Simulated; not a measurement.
Start from BaTiO3 (space group Amm2, No. 38; a = 3.950 Å, b = 5.657 Å, c = 5.678 Å).

The change: 0.634 electrons added to each cell, a density of 1.0×10^22 cm⁻³, with a uniform compensating background and a 300 K Fermi–Dirac width. The cell is held fixed and the atoms are relaxed, which removes the polar distortion and leaves space group Cmmm (No. 65).

Level of theory: PBEsol, without spin-orbit coupling.

Q: Give the band edges at the high-symmetry points of the new zone, measured from its valence-band maximum.

A: 
```tsv
point	valence edge (eV)	conduction edge (eV)
Γ	-0.04	2.52
Y	-0.11	4.41
C₀	-0.11	4.41
Σ₀	-0.11	4.41
Z	-0.60	2.75
A₀	0.00	5.13
E₀	0.00	5.13
T	0.00	5.13
S	-0.58	2.76
R	-0.06	4.42
```

The valence and conduction bands are 2.52 eV apart, indirect, A₀ → Γ. The added electrons fill the conduction band to 0.68 eV above its edge, so the doped cell is a metal.

Charged cell with a jellium background: band edges are those of the host's band count, energies are not comparable with the neutral cell, and many-body gap narrowing is missing. Whether these cells are dynamically stable was not tested. All final runs are without spin polarisation. This is not the structure that BaTiO3 has at room temperature and ambient pressure. k-point labels follow each cell's own Brillouin zone.
